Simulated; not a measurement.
A (0001) superlattice of 6 layers of ZnSe and 6 of CdSe (both in the wurtzite type), in-plane lattice that of ZnSe strained by +1 %; the cell holds Zn6Se12Cd6 (ZnSe held in this type, which need not be the stable form). The layers are 19.8 Å (ZnSe) and 22.7 Å (CdSe) thick, and the averaged potential energy of an electron has a slope of +2.1 MV/cm × e in ZnSe.

The numbers are results of PBE (plane waves to 420 eV, PAW), not measurements. Scalar-relativistic, without spin–orbit coupling. Its k-point mesh 9×9×1, Fermi–Dirac width 0.01 eV.

Problem. What slope does periodicity ask of CdSe, and what drop builds up across ZnSe?

Solution. The potential must return over a period, so the slope in CdSe is −(+2.1) × 19.8 / 22.7 = -1.8 MV/cm × e if the steps at the two interfaces cancel; the supercell shows -1.7. The drop across ZnSe is 0.42 eV.
